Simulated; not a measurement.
The parent structure is AlN in the zinc blende structure (space group F-43m, No. 216; a = 4.3777 Å). Axes: x, y, z lie along the cube axes.

Method: PBEsol, no spin-orbit coupling.

Before the change:

| Item | Result |
|---|---|
| Valley order | X along ⟨100⟩ 3.19 eV; Γ 4.06 eV |

The change: tensile biaxial strain of 2.50 % in the plane normal to [111], as in epitaxy on a mismatched substrate; the out-of-plane cell vector and the atoms relax.

Predict the new valley order.

The valley order (the lowest conduction-band minima on the path, energy above the VBM, named in the base's zone) becomes X along [001] 2.98 eV; Γ 3.51 eV (base: X along ⟨100⟩ 3.19 eV; Γ 4.06 eV).

How does this affect the energy relative to the base?

The energy grows by 19 meV/atom.

What happens to the out-of-plane strain?

The out-of-plane strain is -0.91 %.

The levels and masses belong to the bands next to the band gap. No phonon test of stability was made. This is not the structure that AlN has at room temperature and ambient pressure.
